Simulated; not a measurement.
## Effect of tensor shear ε_xy = +1.43 % on Nb

Take Nb in the bcc (W type) structure (space group Im-3m, No. 229; a = 3.273 Å; relaxed with 0.1 eV smearing) as the base. Axes: x, y, z lie along the cube axes.

One thing is altered: a pure shear with ε_xy = ε_yx = 0.0143, atoms relaxed at fixed cell.

Method: PBEsol, PAW, 420 eV (no spin-orbit coupling). Γ-centred 28×28×28 mesh, Fermi–Dirac width 0.1 eV.

- Volume per atom = 17.53 Å³ (base 17.53 Å³)
- Space group = Fmmm (No. 69) (base Im-3m (No. 229))
- Energy relative to the base (free energy F) = +0.6 meV/atom
- Pressure (mean of the normal stresses, compression positive) = 0.0 GPa (base 0.0 GPa)
- Band gap = zero (base zero)
- Stress (xx, yy, zz, yz, xz, xy; compression positive) = (0.0, 0.0, 0.1, 0.0, 0.0, -0.4) GPa

Final structure:

```
CELL_PARAMETERS angstrom
     -1.61306     1.61306     1.63646
      1.61306    -1.61306     1.63646
      1.65986     1.65986    -1.63646
ATOMIC_POSITIONS crystal
  Nb 0.00000 0.00000 0.00000
```

The cells carry an imposed strain or load. No phonon test of stability was made. All final runs are without spin polarisation.
